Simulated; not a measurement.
Pressure series in GaN

The parent structure is GaN in the zinc blende structure (space group F-43m, No. 216).

```
CELL_PARAMETERS angstrom
      0.00000     2.24914     2.24914
      2.24914     0.00000     2.24914
      2.24914     2.24914     0.00000
ATOMIC_POSITIONS crystal
  N  0.75000 0.75000 0.75000
  Ga 0.00000 0.00000 0.00000
```

Cell and atoms are relaxed at each pressure.

Method: plane-wave PAW DFT at the PBEsol level (unnamed code 420 eV), scalar-relativistic without spin-orbit coupling, earlier PAW set.

Notes on the quantities. hole mass: degenerate bands, along [100].

| variant | shortest interatomic distance | electron mass | hole mass |
|---|---|---|---|
| base | 1.948 Å | 0.15 mₑ (at Γ) | 0.16, 0.86, 0.86 mₑ (at Γ) |
| pressure −2 GPa | 1.955 Å | 0.15 mₑ (at Γ) | 0.15, 0.87, 0.87 mₑ (at Γ) |
| pressure −1 GPa | 1.951 Å | 0.15 mₑ (at Γ) | 0.16, 0.87, 0.87 mₑ (at Γ) |
| pressure 1.8 GPa | 1.942 Å | 0.16 mₑ (at Γ) | 0.16, 0.86, 0.86 mₑ (at Γ) |
| pressure 4.2 GPa | 1.934 Å | 0.16 mₑ (at Γ) | 0.17, 0.85, 0.85 mₑ (at Γ) |
| pressure 9 GPa | 1.920 Å | 0.18 mₑ (at Γ) | 0.18, 0.84, 0.84 mₑ (at Γ) |
| pressure 18 GPa | 1.896 Å | 0.19 mₑ (at Γ) | 0.20, 0.82, 0.82 mₑ (at Γ) |
| pressure 30 GPa | 1.870 Å | 0.21 mₑ (at Γ) | – |
| pressure 45 GPa | 1.842 Å | 0.23 mₑ (at Γ) | 0.24, 0.78, 0.78 mₑ (at Γ) |
| pressure 60 GPa | 1.819 Å | 0.25 mₑ (at Γ) | 0.26, 0.76, 0.76 mₑ (at Γ) |

The levels and masses belong to the bands next to the band gap. Load acts through the strain it causes; cell and atoms are relaxed under it. Effective masses come from finite differences of ±0.01 Å⁻¹. Whether these cells are dynamically stable was not tested. Tetrahedral semiconductors of this kind turn to denser phases somewhere between about 1 and 50 GPa; those were not computed, so compressed cells here can lie past the real transition. This is not the structure that GaN has at room temperature and ambient pressure.
